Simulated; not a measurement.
An input (PBE (plane waves to 420 eV, PAW, no spin-orbit coupling)):

Input:
```yaml
crystal:
  lattice:
    - [0.0549662822, 3.2144024687, 3.2144024687]
    - [3.2144024687, 0.0549662822, 3.2144024687]
    - [3.2693687509, 3.2693687509, 0]
  atoms:
    - { symbol: Ba, position: [0, 0, 0] }
    - { symbol: S, position: [0.5, 0.5, 0.5] }
basis: { ecutwfc: 420, ecutrho_ratio: 4, xc_grid: 2, fft_grid_basis: typed }
kpoints: { mp_grid: { grid: [9, 9, 9] } }
hamiltonian:
  xc: pbe
  dispersion: none
  pseudopotentials: { kind: paw }
scf: { occupations: { method: fermi_dirac, width: 0.05 }, convergence: { dr2_threshold: 0.0000000002 } }
relax: { f_tol: 0.005, max_steps: 50 }
output: { forces: true, stress: true }
checkpoint: { write: state.ck, write_every: 1000 }
```

Task: Which symmetry and how many k-points will the program report, and about how many plane waves at Γ?

Result: Space group Immm (ITA 71) with 8 operations, k-points 125 of 729, and 1295 plane waves at Γ.

The cells carry an imposed strain or load. Whether these cells are dynamically stable was not tested. The cell was made from BaS in the rock salt structure (space group Fm-3m, No. 225) by this change: tensor shear ε_xy = +1.71 %.
